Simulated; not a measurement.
A structure of Rh-slab on TiB2(0001), Ti-ended-slab (a run towards one local minimum of the spacing) (with Ti of the lower layer towards Rh of the upper; layers strained to one cell) off equilibrium:

```yaml
crystal:
  lattice:
    - [5.17572, 0.00000, 0.00000]
    - [-2.58786, 4.48231, 0.00000]
    - [0.00000, 0.00000, 33.70200]
  atoms:
    - { symbol: Ti, position: [0.00000, 0.00000, 0.26705] }
    - { symbol: Ti, position: [0.33333, 0.66667, 0.26705] }
    - { symbol: Ti, position: [0.66667, 0.33333, 0.26705] }
    - { symbol: Ti, position: [0.00000, 0.00000, 0.36229] }
    - { symbol: Ti, position: [0.33333, 0.66667, 0.36229] }
    - { symbol: Ti, position: [0.66667, 0.33333, 0.36229] }
    - { symbol: Ti, position: [0.00000, 0.00000, 0.45754] }
    - { symbol: Ti, position: [0.33333, 0.66667, 0.45754] }
    - { symbol: Ti, position: [0.66667, 0.33333, 0.45754] }
    - { symbol: B, position: [0.33333, 0.33333, 0.31467] }
    - { symbol: B, position: [0.66667, 0.00000, 0.31467] }
    - { symbol: B, position: [0.00000, 0.66667, 0.31467] }
    - { symbol: B, position: [0.33333, 0.00000, 0.31467] }
    - { symbol: B, position: [0.66667, 0.66667, 0.31467] }
    - { symbol: B, position: [0.00000, 0.33333, 0.31467] }
    - { symbol: B, position: [0.33333, 0.33333, 0.40992] }
    - { symbol: B, position: [0.66667, 0.00000, 0.40992] }
    - { symbol: B, position: [0.00000, 0.66667, 0.40992] }
    - { symbol: B, position: [0.33333, 0.00000, 0.40992] }
    - { symbol: B, position: [0.66667, 0.66667, 0.40992] }
    - { symbol: B, position: [0.00000, 0.33333, 0.40992] }
    - { symbol: Rh, position: [0.33333, 0.16667, 0.53819] }
    - { symbol: Rh, position: [0.33333, 0.66667, 0.53819] }
    - { symbol: Rh, position: [0.83333, 0.16667, 0.53819] }
    - { symbol: Rh, position: [0.83333, 0.66667, 0.53819] }
    - { symbol: Rh, position: [0.50000, 0.50000, 0.60311] }
    - { symbol: Rh, position: [0.50000, 0.00000, 0.60311] }
    - { symbol: Rh, position: [0.00000, 0.50000, 0.60311] }
    - { symbol: Rh, position: [0.00000, 0.00000, 0.60311] }
    - { symbol: Rh, position: [0.66667, 0.33333, 0.66804] }
    - { symbol: Rh, position: [0.66667, 0.83333, 0.66804] }
    - { symbol: Rh, position: [0.16667, 0.33333, 0.66804] }
    - { symbol: Rh, position: [0.16667, 0.83333, 0.66804] }
    - { symbol: Rh, position: [0.33333, 0.16667, 0.73297] }
    - { symbol: Rh, position: [0.33333, 0.66667, 0.73297] }
    - { symbol: Rh, position: [0.83333, 0.16667, 0.73297] }
    - { symbol: Rh, position: [0.83333, 0.66667, 0.73297] }
```

Method: PBE+D3(BJ) (plane waves to 420 eV, PAW). Spin–orbit coupling is left out; the runs are not spin-polarised. Its k-point mesh 7×7×1, Fermi–Dirac width 0.05 eV. A dipole correction is on.

### Question
What forces act on the atoms (eV/Å, in the order given)?

### Answer
```tsv
atom	Fx	Fy	Fz
Ti1	0.000	0.000	0.650
Ti2	0.000	0.000	0.654
Ti3	0.000	0.000	0.662
Ti4	0.000	0.000	0.077
Ti5	0.000	0.000	0.062
Ti6	0.000	0.000	0.079
Ti7	0.000	0.000	1.004
Ti8	0.000	0.000	1.280
Ti9	0.000	0.000	1.067
B10	0.000	0.002	-0.319
B11	-0.002	-0.001	-0.319
B12	0.002	-0.001	-0.319
B13	0.002	-0.001	-0.319
B14	-0.002	-0.001	-0.319
B15	0.000	0.002	-0.319
B16	0.003	-0.010	0.316
B17	0.007	0.008	0.316
B18	-0.010	0.002	0.316
B19	-0.007	0.008	0.316
B20	0.010	0.002	0.316
B21	-0.003	-0.010	0.316
Rh22	0.115	0.066	-1.915
Rh23	0.000	0.000	-1.359
Rh24	-0.115	0.066	-1.915
Rh25	0.000	-0.132	-1.915
Rh26	-0.008	0.005	-0.112
Rh27	0.000	-0.009	-0.112
Rh28	0.008	0.005	-0.112
Rh29	0.000	0.000	0.218
Rh30	0.000	0.000	0.149
Rh31	0.002	0.001	0.145
Rh32	0.000	-0.002	0.145
Rh33	-0.002	0.001	0.145
Rh34	0.012	0.007	0.294
Rh35	0.000	0.000	0.244
Rh36	-0.012	0.007	0.294
Rh37	0.000	-0.014	0.294
```
